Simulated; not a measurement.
# Effect of biaxial strain +3.69 %, plane normal [110], relaxed out of plane on Ag

The reference is Ag in the fcc (Cu type) structure (space group Fm-3m, No. 225; a = 4.148 Å; relaxed with 0.1 eV smearing). Axes: x, y, z lie along the cube axes.

Modification: tensile biaxial strain of 3.69 % in the plane normal to [110], as in epitaxy on a mismatched substrate; the out-of-plane cell vector and the atoms relax.

Level of theory: PBE (PAW, no SOC). Settings: 27×27×27 k-points, 0.1 eV Fermi–Dirac smearing.

```csv
quantity,base,changed,shift
volume per atom,17.85 Å³,18.65 Å³,+0.80 Å³
space group,Fm-3m (No. 225),Immm (No. 71),–
shortest interatomic distance,2.933 Å,2.850 Å,-0.083 Å
energy relative to the base (free energy F),0 meV/atom,+20 meV/atom,+20 meV/atom
"pressure (mean of the normal stresses, compression positive)",0.0 GPa,-3.1 GPa,-3.1 GPa
band gap,zero,zero,–
out-of-plane strain,–,-2.82 %,–
ratio −ε⊥/ε∥,–,0.77,–
mean in-plane stress (compression positive),–,-4.7 GPa,–
```

A biaxial case was relaxed in a doubled cell and then solved in the primitive one. No phonon test of stability was made.
